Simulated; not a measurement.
**ZnO under load (space group P6_3mc): band-edge transport data**

Input:

```xyz
4
Lattice="3.1481 0.0000 0.0000 -1.5740 2.7263 0.0000 0.0000 0.0000 5.0834" Properties=species:S:1:pos:R:3 pbc="T T T"
Zn     0.0000     1.8175    -0.0095
Zn     1.5740     0.9088     2.5322
O      0.0000     1.8175     1.9157
O      1.5740     0.9088     4.4574
```

Computed with r2SCAN with spin-orbit coupling, rigid bands (plane waves, PAW). Condition of this run: hydrostatic pressure of 13.2 GPa (compression positive) (the target of the relaxation). How the cell was made: cell and atoms relaxed with PBEsol, then loaded as said. The wurtzite structure was kept, though rocksalt is the stable form of ZnO at this pressure.

- band gap = 1.33 eV
- electron conductivity mass (300 K, dilute) = 0.22 mₑ
- hole conductivity mass (300 K, dilute) = 1.68 (x), 1.68 (y), 2.7 (z) mₑ
- effective density of states N_c (300 K) = 2.6e18 cm⁻³
- effective density of states N_v (300 K) = 6.3e19 cm⁻³
- density-of-states mass, electrons = 0.22 mₑ
- density-of-states mass, holes = 1.85 mₑ
- Seebeck coefficient, n-type 1e19 cm⁻³, 300 K = -123 μV/K
- best n-type power factor at 300 K for τ = 10 fs (best axis; densities from 1e16 to 1e21 cm⁻³ tried, whether or not they can be reached) = 1.87 μW/(cm·K²) at 1e19 cm⁻³
- Seebeck coefficient, p-type 1e19 cm⁻³, 300 K = 418 μV/K

Rigid bands; masses and Seebeck coefficients take one relaxation time τ for all states and one kind of carrier; polarons and phonon drag are left out. Geometry: cell and atoms relaxed with PBEsol.
